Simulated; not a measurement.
This concerns the energy of configuration A over configuration B. The value is E(A) − E(B).

Cell A: a slab of Ti (hcp, P6₃/mmc) cut along (0001), 37 atoms, hexagonal cell of 8.82 Å (67.4 Å²), symmetry P3m1 within 0.02 Å, 8.4 Å thick under 17 Å of vacuum, in-plane vectors held at the crystal's; planes from bottom to top: Ti9 × 4 | Mo, its two faces unlike (dipole correction applied); added, foreign or displaced atoms, above the top plane: Mo bound to 3 Ti at 2.40 Å; spin state with PBE: run without spin, k-point mesh 5×5×1.
```yaml
crystal:
  lattice:
    - [8.81874, 0.00000, 0.00000]
    - [-4.40937, 7.63725, 0.00000]
    - [0.00000, 0.00000, 25.18350]
  atoms:
    - { symbol: Ti, position: [0.00105, 0.99895, 0.32376] }
    - { symbol: Ti, position: [0.11030, 0.22182, 0.40894] }
    - { symbol: Ti, position: [0.00060, 0.99940, 0.51091] }
    - { symbol: Ti, position: [0.12959, 0.23146, 0.59653] }
    - { symbol: Ti, position: [0.00105, 0.33543, 0.32376] }
    - { symbol: Ti, position: [0.11063, 0.55459, 0.41045] }
    - { symbol: Ti, position: [0.00060, 0.33454, 0.51091] }
    - { symbol: Ti, position: [0.11266, 0.55865, 0.59594] }
    - { symbol: Ti, position: [0.00237, 0.66785, 0.32333] }
    - { symbol: Ti, position: [0.11063, 0.88937, 0.41045] }
    - { symbol: Ti, position: [0.00657, 0.66995, 0.50553] }
    - { symbol: Ti, position: [0.11266, 0.88734, 0.59594] }
    - { symbol: Ti, position: [0.33215, 0.99763, 0.32333] }
    - { symbol: Ti, position: [0.44459, 0.22251, 0.40736] }
    - { symbol: Ti, position: [0.33005, 0.99343, 0.50553] }
    - { symbol: Ti, position: [0.44612, 0.22558, 0.58655] }
    - { symbol: Ti, position: [0.33270, 0.33302, 0.32172] }
    - { symbol: Ti, position: [0.44459, 0.55541, 0.40736] }
    - { symbol: Ti, position: [0.32650, 0.32992, 0.50077] }
    - { symbol: Ti, position: [0.44612, 0.55388, 0.58655] }
    - { symbol: Ti, position: [0.33215, 0.66785, 0.32333] }
    - { symbol: Ti, position: [0.44541, 0.88937, 0.41045] }
    - { symbol: Ti, position: [0.33005, 0.66995, 0.50553] }
    - { symbol: Ti, position: [0.44135, 0.88734, 0.59594] }
    - { symbol: Ti, position: [0.66457, 0.99895, 0.32376] }
    - { symbol: Ti, position: [0.77818, 0.22182, 0.40894] }
    - { symbol: Ti, position: [0.66546, 0.99940, 0.51091] }
    - { symbol: Ti, position: [0.76854, 0.23146, 0.59653] }
    - { symbol: Ti, position: [0.66698, 0.33302, 0.32172] }
    - { symbol: Ti, position: [0.77749, 0.55541, 0.40736] }
    - { symbol: Ti, position: [0.67008, 0.32992, 0.50077] }
    - { symbol: Ti, position: [0.77442, 0.55388, 0.58655] }
    - { symbol: Ti, position: [0.66698, 0.66730, 0.32172] }
    - { symbol: Ti, position: [0.77818, 0.88970, 0.40894] }
    - { symbol: Ti, position: [0.67008, 0.67350, 0.50077] }
    - { symbol: Ti, position: [0.76854, 0.87041, 0.59653] }
    - { symbol: Mo, position: [0.55556, 0.44444, 0.65501] }
```

Cell B: a slab of Ti (hcp, P6₃/mmc) cut along (0001), 37 atoms, hexagonal cell of 8.82 Å (67.4 Å²), symmetry P3m1 within 0.02 Å, 8.5 Å thick under 17 Å of vacuum, in-plane vectors held at the crystal's; planes from bottom to top: Ti9 × 4 | Mo, its two faces unlike (dipole correction applied); added, foreign or displaced atoms, above the top plane: Mo bound to 3 Ti at 2.41 Å; spin state with PBE: run without spin, k-point mesh 5×5×1.
```
MoTi36
1.0
    8.81874     0.00000     0.00000
   -4.40937     7.63725     0.00000
    0.00000     0.00000    25.18350
Ti Mo
36 1
Direct
  0.00055   0.99864   0.32374
  0.11607   0.22470   0.40730
  0.00033   0.99513   0.50502
  0.11222   0.22277   0.58724
  0.00055   0.33525   0.32374
  0.10973   0.55694   0.41038
  0.00033   0.33853   0.50502
  0.11414   0.55253   0.59753
  0.00000   0.66667   0.32324
  0.10973   0.88612   0.41038
  0.00000   0.66667   0.51100
  0.11414   0.89494   0.59753
  0.33142   0.99864   0.32374
  0.44196   0.22470   0.40730
  0.32814   0.99513   0.50502
  0.44389   0.22277   0.58724
  0.33333   0.33333   0.31843
  0.44196   0.55059   0.40730
  0.33333   0.33333   0.49785
  0.44389   0.55445   0.58724
  0.33142   0.66612   0.32374
  0.44777   0.89055   0.40926
  0.32814   0.66634   0.50502
  0.43325   0.88329   0.59426
  0.66667   0.00000   0.32269
  0.77612   0.21890   0.40926
  0.66667   0.00000   0.51144
  0.78338   0.23342   0.59426
  0.66803   0.33525   0.32374
  0.78054   0.55694   0.41038
  0.67153   0.33853   0.50502
  0.77172   0.55253   0.59753
  0.66803   0.66612   0.32374
  0.77612   0.89055   0.40926
  0.67153   0.66634   0.50502
  0.78338   0.88329   0.59426
  0.33333   0.33333   0.65526
```

Computed with an electronic-structure code (plane waves, PAW), its PAW set soft_1, cutoff 420 eV, 500 eV for r2SCAN. The structures are at rest with PBE, within the held lattices; other levels are single points on them. Neutral cells; Fermi-Dirac smearing of at most 0.10 eV in the solids, energies taken to zero width. The lattices are those relaxed with PBE, so at other levels the solids can be strained, which adds to the spread. Larger cells are relaxed from a start prepared with the learned potential CHGNet, on a coarser mesh till forces fall under 0.03 eV/Å, which some starts already meet. A dispersion term (D3(BJ), or D4 for r2SCAN) was computed beside these levels and is taken off wherever the name lacks it. Space groups of crystals are read within 0.01 Å. No zero-point or thermal terms. The structures are the rest points that the relaxations reached, not proven lowest. No correction for cell size. Cell A has symmetry P3m1 within 0.02 Å and got no random move, so less symmetric positions, which may lie lower, weren't tried. Cell B has symmetry P3m1 within 0.02 Å and got no random move, so less symmetric positions, which may lie lower, weren't tried.

Q: What is the computed value (PBE)?

A: -0.25 eV for A less B, so A lies lower.

Q: How does the value move with the functional?

A: 
| Level | value (eV) | less PBE |
|---|---|---|
| r2SCAN | -0.19 | 0.06 |

The levels shown span 0.06 eV, from PBE (-0.25) to r2SCAN (-0.19).

The program is a first-principles code.
